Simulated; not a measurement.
# Step by step: formation energy of MgC16 (C2/m) from the elements

Consider the formation energy of MgC16 (C2/m) from the elements. Reaction: Mg (hcp) + 16 C (graphite) → MgC16 (C2/m). A negative value means that the right-hand side lies lower. The value is per atom of the solid.

MgC16 (C2/m), 17 atoms in the cell; this is a structure built by hand that this text hasn't matched to a measured one. Conventional cell: a = 8.6057 Å, b = 4.9686 Å, c = 6.9186 Å, α = 90.00°, β = 90.35°, γ = 90.00°.

The program with PAW potentials; structures come from PBE+D3(BJ) relaxations, nuclei static, no net charge. The program runs with its default PAW set. Other levels take these structures. The lattices are those relaxed with PBE+D3(BJ), so at other levels the solids can be strained, which adds to the spread. Larger cells are relaxed on a coarser mesh till forces fall under 0.03 eV/Å, which some starts already meet. The PBE runs included a D3(BJ) dispersion term, which is taken off the energies below; the LDA runs had none. Neither column therefore holds a dispersion correction, though graphite's layers are bound largely by dispersion.

Total energies of the cells in eV, at zero smearing width. They compare only within one column; the weights balance every element.

```json
[
 {"cell": "MgC16 (C2/m)", "atoms": "17", "weight": "+2", "PBE": "-5936.90661", "LDA": "-5788.05222"},
 {"cell": "Mg (hcp)", "atoms": "2", "weight": "−1", "PBE": "-3847.59020", "LDA": "-3803.20682"},
 {"cell": "C (graphite)", "atoms": "4", "weight": "−8", "PBE": "-1003.71719", "LDA": "-971.91362"}
]
```

PBE: 2 × (-5936.90661) − (-3847.59020) − 8 × (-1003.71719) = 3.515 eV; dividing by 34 atoms gives 0.10 eV/atom.

LDA: 2 × (-5788.05222) − (-3803.20682) − 8 × (-971.91362) = 2.411 eV; dividing by 34 atoms gives 0.07 eV/atom.

What follows from the PBE value: A formula unit of MgC16 has 17 atoms, so it forms with 0.1034 × 17 = 1.758 eV, or 169.6 kJ/mol at 96.485 kJ/mol per eV.
